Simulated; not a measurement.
Work function of faces of hcp Mg in PBE and in r2SCAN, in the program (plane waves, PAW). Symmetric slabs relaxed with PBE from ideal cuts in 1x1 cells (the lowest computed cut and spin start of each face; real faces may reconstruct in larger cells); r2SCAN values are single points on them, with the bulk at the same level. No spin-orbit coupling, no U.

| face | PBE (eV) | r2SCAN (eV) |
|---|---|---|
| (0001) | 3.71 | 3.81 |
| (10-10) | 3.55 | 3.61 |
| (10-11) | 3.72 | 3.80 |
| (10-12) | 3.65 | 3.73 |
| (10-13) | 3.57 | 3.63 |
| (11-20) | 3.42 | 3.46 |
| (11-21) | 3.51 | 3.57 |
| (11-22) | 3.55 | ? |
| (11-23) | 3.51 | 3.55 |

Q: Fit a straight line y = a·x + b by least squares to the 8 complete rows (x: PBE (eV); y: r2SCAN (eV)).

A: the means are x̄ = 3.5800 and ȳ = 3.6450; Σ(x − x̄)² = 0.077800 and Σ(x − x̄)(y − ȳ) = 0.091800, so a = 1.180 and b = ȳ − a·x̄ = -0.579. The largest residual is 0.012.

Q: What does the line predict for the withheld row, (11-22), and what did the calculation give?

A: the line gives 3.61; the calculation gave 3.60, a miss of -0.01, of the size of the fitted rows' scatter and rounding.

The program is a quantum-chemistry and plane-wave code.
